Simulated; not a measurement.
Take BN in the zinc blende structure (space group F-43m, No. 216; a = 3.6247 Å) as the base. Axes: x, y, z lie along the cube axes.

The values are results of DFT with PBE, PAW potentials and a 420 eV plane-wave cutoff, spin-orbit coupling left out, not measurements.

Strains are applied to the cell and any free atomic positions relax; under biaxial strain the out-of-plane vector relaxes too.

One change was made to it. Results:

```tsv
quantity	base	after
smallest direct gap	8.79 eV	8.36 eV
valence-band top at Γ (three highest levels, from the VBM)	0.00, 0.00, 0.00 eV	0.00, -0.08, -0.08 eV
energy relative to the base (free energy F)	0 meV/atom	+16 meV/atom
```

Which change produced these results?
(A) biaxial strain −2.08 %, plane normal [111], relaxed out of plane
(B) biaxial strain +0.83 %, plane normal [111], relaxed out of plane
(C) biaxial strain +2.08 %, plane normal [111], relaxed out of plane
(D) biaxial strain +1.25 %, plane normal [111], relaxed out of plane
(E) biaxial strain −1.25 %, plane normal [111], relaxed out of plane

C, biaxial strain +2.08 %, plane normal [111], relaxed out of plane. For comparison, the valence-band top at Γ in the other runs: biaxial strain −2.08 %, plane normal [111], relaxed out of plane gives 0.00, 0.00, -0.16 eV; biaxial strain +1.25 %, plane normal [111], relaxed out of plane gives 0.00, -0.05, -0.05 eV; biaxial strain +0.83 %, plane normal [111], relaxed out of plane gives 0.00, -0.04, -0.04 eV; biaxial strain −1.25 %, plane normal [111], relaxed out of plane gives 0.00, 0.00, -0.09 eV.

Gaps are read on the SCF mesh and a high-symmetry path. Stability against distortions was not tested.
